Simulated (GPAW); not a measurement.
Input and output of a self-consistent single point for the (001) slab of SrO (cut from a parent of space group no. 225; 4 atoms in the cell) (GPAW).

Method: PBEsol, LCAO dzp, GPAW PAW datasets PBEsol (made by gpaw-setup) in GPAW.

```
SrO
1.0
    3.63043     0.00000     0.00000
   -3.63043     3.63043     0.00000
    0.00000     0.00000    16.56719
O Sr
2 2
Cartesian
 -1.81521   1.81521   9.56719
  0.00000   0.00000   7.00000
  0.00000   0.00000   9.56719
 -1.81521   1.81521   7.00000
```

Reference input (self-consistent single point, DFT PBEsol, LCAO dzp, GPAW PAW datasets PBEsol (made by gpaw-setup)): mode = lcao; h = 0.18 Å; basis = dzp; xc = PBEsol; kpts = 4 4 1; mesh shift (steps) = 0 0 0; occupations.name = fermi-dirac; occupations.width = 0.05 eV; convergence.forces = 0.001 eV/Å; symmetry.symmorphic = false; symmetry.tolerance = 0.0005; maxiter = 120. This run's input differs from it in these lines:

```diff
@@ -14,3 +14,3 @@
 calc = GPAW(mode='lcao',
-            h=0.18,
+            h=0.255,
             basis='dzp',
```

Output, abridged:

```
     iter     time        total  log10-change:
                         energy   eigst   dens  force
iter:   1 --:--:--   -25.587096        c
iter:   2 --:--:--   -24.594624        c -0.96
iter:   3 --:--:--   -22.378763        c -1.01
iter:   4 --:--:--   -24.025126        c -1.25
iter:   5 --:--:--   -22.145018        c -1.09
iter:   6 --:--:--   -22.171054        c -1.85
iter:   7 --:--:--   -22.100164        c -1.74
iter:   8 --:--:--   -22.103975        c -2.55
iter:   9 --:--:--   -22.100442c       c -2.46
iter:  10 --:--:--   -22.099176c       c -2.67
iter:  11 --:--:--   -22.099176c       c -3.68
iter:  12 --:--:--   -22.099171c       c -3.71
iter:  13 --:--:--   -22.099171c       c -3.95
iter:  14 --:--:--   -22.099175c       c -3.99
iter:  15 --:--:--   -22.099175c       c -4.40c
iter:  16 --:--:--   -22.099175c       c -4.44c -2.18
iter:  17 --:--:--   -22.099175c       c -5.36c -3.93c
Converged after 17 iterations.

Dipole moment: (-1.374687, -3.185313, 0.000000) |e|*Ang

Energy contributions relative to reference atoms: (reference = -176957.105163)

Kinetic:        +26.258782
Potential:      -22.458710
External:        +0.000000
XC:             -27.767057
Entropy (-ST):   -0.000000
Local:           +1.867810
SIC:             +0.000000
--------------------------
Free energy:    -22.099175
Extrapolated:   -22.099175

Showing only first 2 kpts
 Kpt  Band  Eigenvalues  Occupancy
  0    14     -0.96295    2.00000
  0    15     -0.92495    2.00000
  0    16      1.57828    0.00000
  0    17      2.31274    0.00000

  1    14     -1.53481    2.00000
  1    15     -1.51293    2.00000
  1    16      2.39333    0.00000
  1    17      2.91597    0.00000

Fermi level: 0.36392

Gap: 2.503 eV
Transition (v -> c):
  (s=0, k=0, n=15, [0.00, 0.00, 0.00]) -> (s=0, k=0, n=16, [0.00, 0.00, 0.00])
No difference between direct/indirect transitions
Energy (eV): -22.099175

Forces in eV/Ang:
  0 O     0.00000   -0.00000   -0.24310
  1 O     0.00000    0.00000    0.24310
  2 Sr    0.00000    0.00000    0.00991
  3 Sr    0.00000    0.00000   -0.00991
```

The run converged in 17 iterations. Against the reference run the free energy goes up by 303 meV/atom, the largest force goes from 0.566 to 0.243 eV/Å and the gap on the mesh hardly changes (2.511 to 2.503 eV). The full log also holds: “site-packages/gpaw/utilities/gpts.py:44: UserWarning: Initial realspace grid (12,16,64) inconsistent with symmetries.”. The full log also holds: “site-packages/gpaw/utilities/gpts.py:71: UserWarning: Using symmetrized grid: (16,16,64).”.

The starting cell has typed, rounded lattice constants, without a prior relaxation at this level. The slab is cut from that crystal, and its faces are unrelaxed. Its lattice was rescaled by up to half a per cent. Spin polarisation is off, though cut faces can carry moments; a gap of a slab can lie between surface states. Values carry the incompleteness of an atom-centred basis. The shifts in energy and force against the reference are numerical errors of the real-space grid, not physics: at h = 0.255 Å the forces are not converged. The in-plane dipole components have no physical meaning in a periodic slab.

Cost on one core of a shared machine: roughly 3 min.
